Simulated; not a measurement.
Ti (hcp), prismatic {10-10} plane, cut in the gap of 0.85 Å, slip along 1/3<11-20>. One fault in a tilted periodic cell of 12 layers (15.274 Å high, held); atoms relax along the normal alone, which with the held height raises the peaks somewhat. Slip vector 2.939 Å long. k-points: Γ-centred 14×9×3 mesh; occupations: Fermi-Dirac, 0.10 eV; spin polarisation not allowed. No spin-orbit coupling.

Task: Estimate the shape of the fault-energy line (peak, inner minima, steepest slope) that the program with PBE returns for this input.

Result: 
- highest fault energy on the line = 1410 mJ/m² at 0.50 of the slip
- inner minima (faults that can rest on this line) = none on the points computed
- steepest rise (ideal shear stress of rigid slip, from neighbouring points) = 15 GPa
- pressure of the held cell at the peak = 1.38 GPa
(fraction of slip, γ (mJ/m²)): (0.000, 0); (0.083, 151); (0.167, 514); (0.250, 889); (0.333, 1172); (0.417, 1349); (0.500, 1408); (0.583, 1349); (0.667, 1172); (0.750, 889); (0.833, 514); (0.917, 151)
